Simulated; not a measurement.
MgTe under a change: pressure 30 GPa

The parent structure is MgTe in the wurtzite structure (space group P6_3mc, No. 186; a = 4.609 Å, c = 7.500 Å).

It is then changed as follows: a hydrostatic pressure of 30 GPa.

All numbers come from PBE, no spin-orbit coupling. Settings: 8×8×5 k-points, 0.05 eV Fermi–Dirac smearing.

| quantity | base | changed | shift |
|---|---|---|---|
| volume per atom | 34.49 Å³ | 22.14 Å³ | -12.35 Å³ |
| space group | P6_3mc (No. 186) | P6_3/mmc (No. 194) | – |
| shortest interatomic distance | 2.818 Å | 2.512 Å | -0.306 Å |
| enthalpy H = E + PV relative to the base's energy | – | +4.92 eV/atom | – |
| band gap (an upper bound: an edge found on the path is not a true extremum; the base alone) | 2.37 eV | 0.75 eV | -1.62 eV |

From pressure 30 GPa on, the axis ratios lie over 15 % from the base's, so the cell there is far from its starting form. Spin-orbit coupling, missing from the scalar runs, can matter with Te. Load acts through the strain it causes; cell and atoms are relaxed under it. Stability against distortions was not tested. Tetrahedral semiconductors of this kind turn to denser phases somewhere between about 1 and 50 GPa; those were not computed, so compressed cells here can lie past the real transition. Along this pressure series the structure jumps between pressure 15 GPa and pressure 22.5 GPa; cells beyond that are another form of it.
